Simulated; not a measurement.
**SnTe: carrier doping**

Take SnTe in the rock salt structure (space group Fm-3m, No. 225) as the base.

```cif
data_Sn4Te4
_chemical_formula_sum 'Te4 Sn4'
_space_group_name_H-M_alt 'Fm-3m'
_space_group_IT_number 225
_space_group_name_Hall '-F 4 2 3'
_cell_length_a 6.36965
_cell_length_b 6.36965
_cell_length_c 6.36965
_cell_angle_alpha 90.000
_cell_angle_beta 90.000
_cell_angle_gamma 90.000
loop_
_atom_site_label
_atom_site_type_symbol
_atom_site_symmetry_multiplicity
_atom_site_Wyckoff_symbol
_atom_site_fract_x
_atom_site_fract_y
_atom_site_fract_z
_atom_site_occupancy
Te1 Te 4 a 0.00000 0.00000 0.00000 1
Sn1 Sn 4 b 0.50000 0.50000 0.50000 1
```
(The calculation used a cell of 2 atoms; values per cell refer to that cell.)

Carriers are added at fixed cell with a uniform background; the Fermi–Dirac width is that of 300 K.

The values are results of r2SCAN (PAW, without spin-orbit coupling), not measurements.

Notes on the quantities. Fermi level from band edge: Fermi level relative to the doped band's edge (positive inside the band; to 0.05 eV).

| change | gap between the host's bands | Fermi level from band edge |
|---|---|---|
| undoped | 0.13 eV | – |
| electrons 1.0×10^21 cm⁻³ | 0.12 eV | +0.25 eV |
| electrons 3.0×10^21 cm⁻³ | 0.09 eV | +0.40 eV |
| holes 1.0×10^21 cm⁻³ | 0.14 eV | +0.60 eV |
| holes 3.0×10^21 cm⁻³ | [?] | [?] |

**Question.** Complete the table.

**Answer.** 
- holes 3.0×10^21 cm⁻³, gap between the host's bands: 0.16 eV
- holes 3.0×10^21 cm⁻³, Fermi level from band edge: +0.80 eV

Carriers are added with a uniform compensating background; total energy and stress of such cells depend on the potential's zero and are not compared; many-body gap narrowing is missing at this level. With Te present, leaving out spin-orbit coupling can change the band edges. Stability against distortions was not tested. SnTe is a narrow-gap semiconductor in reality too, but the size of its gap depends on the functional and on spin-orbit coupling.
